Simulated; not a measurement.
# bcc Mo (0 0 1) on polar orthorhombic HfO2 (1 0 0), half a monolayer of H at both interfaces (film strained to the substrate, started from cuts of the bulks and a machine-learned relaxation; slabs Hf20O44 and Mo30H4, which can lie off the formulas)

A periodic stack without vacuum, bcc Mo (0 0 1) on polar orthorhombic HfO2 (1 0 0), half a monolayer of H at both interfaces (film strained to the substrate, started from cuts of the bulks and a machine-learned relaxation; slabs Hf20O44 and Mo30H4, which can lie off the formulas): substrate slab Hf20O44, film Mo30H4, surface cells [[-1, 1], [-1, -1]] and [[-2, 1], [-1, -2]], film strained by +1.4 and +2.1 %, outermost planes O/O and Mo/Mo as cut, which need not be the usual terminations and can put a slab off its formula.

The start was prepared with a machine-learned potential, and the result is one local minimum, with the in-plane cell held and forces under 0.04 eV/Å; the film can end far from its bulk form.

All values below come from PBE (plane waves to 420 eV, PAW). Scalar-relativistic, without spin–orbit coupling; the runs are not spin-polarised; PBE gaps are too small against experiment. Its k-point mesh 4×4×1, Fermi–Dirac width 0.05 eV.

- interface area: 51.7 Å²
- period: 24.29 Å
- heights between the nearest atoms of the two slabs at the two interfaces: 0.90 and 1.08 Å
- Hf–Mo contacts across the interfaces within 1.22 times the sum of covalent radii: 22, mean 3.54 Å
- Mo–O contacts across the interfaces within 1.22 times the sum of covalent radii: 18, mean 2.16 Å

```
CELL_PARAMETERS angstrom
      7.19157     0.00047     0.02545
     -0.04546     7.19130    -0.05929
      2.49452    -3.21521    24.32709
ATOMIC_POSITIONS crystal
  Hf 0.24782 0.00644 0.06512
  Hf 0.82068 0.51187 0.06076
  Hf 0.46675 0.79274 0.15911
  Hf 0.96374 0.29104 0.16186
  Hf 0.74089 0.97706 0.05526
  Hf 0.33834 0.46240 0.05573
  Hf 0.43888 0.29432 0.17714
  Hf 0.93959 0.79553 0.17859
  O  0.04842 0.00822 0.13728
  O  0.52279 0.50517 0.12790
  O  0.33363 0.74433 0.08295
  O  0.83149 0.23980 0.08434
  O  0.71002 0.24265 0.19972
  O  0.21424 0.74257 0.19950
  O  0.60340 0.39616 0.01318
  O  0.02534 0.91843 0.02461
  O  0.51034 0.99061 0.01399
  O  0.08362 0.51510 0.02571
  O  0.26171 0.20847 0.00402
  O  0.75662 0.70629 0.00319
  O  0.24754 0.28107 0.11055
  O  0.75345 0.78261 0.10981
  O  0.49492 0.04029 0.12390
  O  0.97008 0.53835 0.13126
  Hf 0.16542 0.12047 0.28725
  Hf 0.66541 0.62401 0.28686
  Hf 0.38248 0.91696 0.38380
  Hf 0.88458 0.41724 0.38134
  Hf 0.65632 0.10011 0.27328
  Hf 0.16098 0.59981 0.27264
  Hf 0.37083 0.41089 0.39890
  Hf 0.86790 0.90808 0.39787
  O  0.95635 0.12874 0.35965
  O  0.45560 0.63018 0.35970
  O  0.22724 0.85641 0.31291
  O  0.72210 0.35886 0.31168
  O  0.63542 0.35245 0.42507
  O  0.12751 0.88721 0.42992
  O  0.44551 0.51658 0.24616
  O  0.93911 0.01819 0.24908
  O  0.41225 0.07923 0.23431
  O  0.91387 0.58245 0.23684
  O  0.16462 0.31302 0.21815
  O  0.66173 0.81110 0.21805
  O  0.15644 0.39734 0.32554
  O  0.65506 0.90046 0.32776
  O  0.40125 0.15788 0.34452
  O  0.90714 0.66162 0.34305
  Hf 0.10889 0.13383 0.50418
  Hf 0.59956 0.71702 0.50279
  Hf 0.58395 0.20039 0.49573
  Hf 0.06399 0.63930 0.49886
  O  0.13985 0.90223 0.54118
  O  0.54795 0.46152 0.53937
  O  0.35470 0.62066 0.47226
  O  0.85681 0.11895 0.47537
  O  0.34469 0.17302 0.45484
  O  0.83830 0.66278 0.44862
  O  0.09707 0.41862 0.43184
  O  0.59503 0.91201 0.43646
  O  0.04970 0.40797 0.54015
  O  0.56167 0.98298 0.54389
  O  0.29525 0.22112 0.57841
  O  0.82116 0.71459 0.55095
  Mo 0.66228 0.46570 0.68624
  Mo 0.85775 0.06931 0.68572
  Mo 0.25605 0.27178 0.69368
  Mo 0.45415 0.86856 0.68642
  Mo 0.06326 0.66994 0.68544
  Mo 0.53139 0.12042 0.62454
  Mo 0.78874 0.74186 0.63166
  Mo 0.15826 0.97908 0.62405
  Mo 0.40589 0.48821 0.61863
  Mo 0.03007 0.36226 0.62285
  Mo 0.61433 0.53050 0.81658
  Mo 0.81417 0.12987 0.81490
  Mo 0.21284 0.33210 0.81752
  Mo 0.41229 0.92795 0.81606
  Mo 0.01472 0.73055 0.81598
  Mo 0.53476 0.19894 0.75399
  Mo 0.73404 0.80105 0.75576
  Mo 0.13292 0.99832 0.75398
  Mo 0.33915 0.60143 0.75373
  Mo 0.93595 0.40477 0.75427
  Mo 0.58208 0.58002 0.94606
  Mo 0.75097 0.19784 0.94178
  Mo 0.16949 0.37572 0.94649
  Mo 0.38189 0.01185 0.94167
  Mo 0.96783 0.79610 0.94389
  Mo 0.49070 0.25841 0.87918
  Mo 0.69782 0.86404 0.88141
  Mo 0.08163 0.05864 0.88158
  Mo 0.29287 0.66705 0.88392
  Mo 0.89046 0.45951 0.88146
  H  0.77640 0.24724 0.63339
  H  0.50679 0.72866 0.61528
  H  0.31889 0.60208 0.95687
  H  0.99671 0.17752 0.95854
```
